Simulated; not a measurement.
Take Ca(OH)$_{2}$ (space group P-3m1, No. 164; a = 3.5612 Å, c = 4.7677 Å; layered) as the base.

Perturbation: cell and atoms relaxed at a pressure of 3 GPa.

Levels (PAW): PBEsol (420 eV, spin-orbit coupling left out); PBEsol+SOC (420 eV, with spin-orbit coupling).

The geometry is relaxed with PBEsol.

PBEsol lowest conduction level above the VBM at special points: Γ 4.46 eV; M 5.72 eV; A 6.26 eV; L 6.87 eV
PBEsol electron mass: 0.52 mₑ along c, 0.44 mₑ across (at Γ)
PBEsol valence-band top at Γ: 0.00, 0.00, -1.34 eV

Q: Predict the lowest conduction level above the VBM at special points, hole mass, electron mass and valence-band top at Γ from PBEsol+SOC.

A: The lowest conduction level above the VBM at special points goes from Γ 4.46 eV; M 5.72 eV; A 6.26 eV; L 6.87 eV to Γ 4.44 eV; M 5.70 eV; A 6.25 eV; L 6.86 eV; the hole mass comes out as 2.5 mₑ along c, 0.89 mₑ across (at Γ); the electron mass stays 0.52 mₑ along c, 0.44 mₑ across (at Γ); the valence-band top at Γ (three highest Kramers pairs, from the VBM) goes from 0.00, 0.00, -1.34 eV to 0.00, -0.03, -1.34 eV.

Single points use the geometry relaxed with PBEsol. Differences between runs with and without spin-orbit coupling are approximate. The levels and masses belong to the bands next to the band gap. Load acts through the strain it causes; cell and atoms are relaxed under it. Effective masses come from finite differences of ±0.01 Å⁻¹. Stability against distortions was not tested. No dispersion term is included in the PBEsol runs.
